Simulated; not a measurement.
Step 1 of the relaxation of Pt on the W site in bcc W, charge 0: positions (Å) and forces (eV/Å). Method: PBE, PAW (plane waves to 420 eV). 4×4×4 shifted k-points, no spin polarisation. The relaxation began from host sites. No random moves were made, so the site's symmetry is held.

```
54
Lattice="9.5529 0.0000 0.0000 0.0000 9.5529 0.0000 0.0000 0.0000 9.5529" Properties=species:S:1:pos:R:3:forces:R:3 pbc="T T T"
Pt     0.0000     0.0000     0.0000    0.0000    0.0000    0.0000
W      1.5921     1.5921     1.5921    0.4110    0.4110    0.4110
W      0.0000     0.0000     3.1843    0.0000    0.0000   -0.4187
W      1.5921     1.5921     4.7764    0.0703    0.0703    0.0000
W      0.0000     0.0000     6.3686    0.0000    0.0000    0.4187
W      1.5921     1.5921     7.9607    0.4110    0.4110   -0.4110
W      0.0000     3.1843     0.0000    0.0000   -0.4187    0.0000
W      1.5921     4.7764     1.5921    0.0703    0.0000    0.0703
W      0.0000     3.1843     3.1843    0.0000   -0.1168   -0.1168
W      1.5921     4.7764     4.7764    0.0322    0.0000    0.0000
W      0.0000     3.1843     6.3686    0.0000   -0.1168    0.1168
W      1.5921     4.7764     7.9607    0.0703    0.0000   -0.0703
W      0.0000     6.3686     0.0000    0.0000    0.4187    0.0000
W      1.5921     7.9607     1.5921    0.4110   -0.4110    0.4110
W      0.0000     6.3686     3.1843    0.0000    0.1168   -0.1168
W      1.5921     7.9607     4.7764    0.0703   -0.0703    0.0000
W      0.0000     6.3686     6.3686    0.0000    0.1168    0.1168
W      1.5921     7.9607     7.9607    0.4110   -0.4110   -0.4110
W      3.1843     0.0000     0.0000   -0.4187    0.0000    0.0000
W      4.7764     1.5921     1.5921    0.0000    0.0703    0.0703
W      3.1843     0.0000     3.1843   -0.1168    0.0000   -0.1168
W      4.7764     1.5921     4.7764    0.0000    0.0322    0.0000
W      3.1843     0.0000     6.3686   -0.1168    0.0000    0.1168
W      4.7764     1.5921     7.9607    0.0000    0.0703   -0.0703
W      3.1843     3.1843     0.0000   -0.1168   -0.1168    0.0000
W      4.7764     4.7764     1.5921    0.0000    0.0000    0.0322
W      3.1843     3.1843     3.1843    0.0229    0.0229    0.0229
W      4.7764     4.7764     4.7764    0.0000    0.0000    0.0000
W      3.1843     3.1843     6.3686    0.0229    0.0229   -0.0229
W      4.7764     4.7764     7.9607    0.0000    0.0000   -0.0322
W      3.1843     6.3686     0.0000   -0.1168    0.1168    0.0000
W      4.7764     7.9607     1.5921    0.0000   -0.0703    0.0703
W      3.1843     6.3686     3.1843    0.0229   -0.0229    0.0229
W      4.7764     7.9607     4.7764    0.0000   -0.0322    0.0000
W      3.1843     6.3686     6.3686    0.0229   -0.0229   -0.0229
W      4.7764     7.9607     7.9607    0.0000   -0.0703   -0.0703
W      6.3686     0.0000     0.0000    0.4187    0.0000    0.0000
W      7.9607     1.5921     1.5921   -0.4110    0.4110    0.4110
W      6.3686     0.0000     3.1843    0.1168    0.0000   -0.1168
W      7.9607     1.5921     4.7764   -0.0703    0.0703    0.0000
W      6.3686     0.0000     6.3686    0.1168    0.0000    0.1168
W      7.9607     1.5921     7.9607   -0.4110    0.4110   -0.4110
W      6.3686     3.1843     0.0000    0.1168   -0.1168    0.0000
W      7.9607     4.7764     1.5921   -0.0703    0.0000    0.0703
W      6.3686     3.1843     3.1843   -0.0229    0.0229    0.0229
W      7.9607     4.7764     4.7764   -0.0322    0.0000    0.0000
W      6.3686     3.1843     6.3686   -0.0229    0.0229   -0.0229
W      7.9607     4.7764     7.9607   -0.0703    0.0000   -0.0703
W      6.3686     6.3686     0.0000    0.1168    0.1168    0.0000
W      7.9607     7.9607     1.5921   -0.4110   -0.4110    0.4110
W      6.3686     6.3686     3.1843   -0.0229   -0.0229    0.0229
W      7.9607     7.9607     4.7764   -0.0703   -0.0703    0.0000
W      6.3686     6.3686     6.3686   -0.0229   -0.0229   -0.0229
W      7.9607     7.9607     7.9607   -0.4110   -0.4110   -0.4110
```

The cell's energy here lies 0.14 eV above the relaxed end, reached after 5 steps.
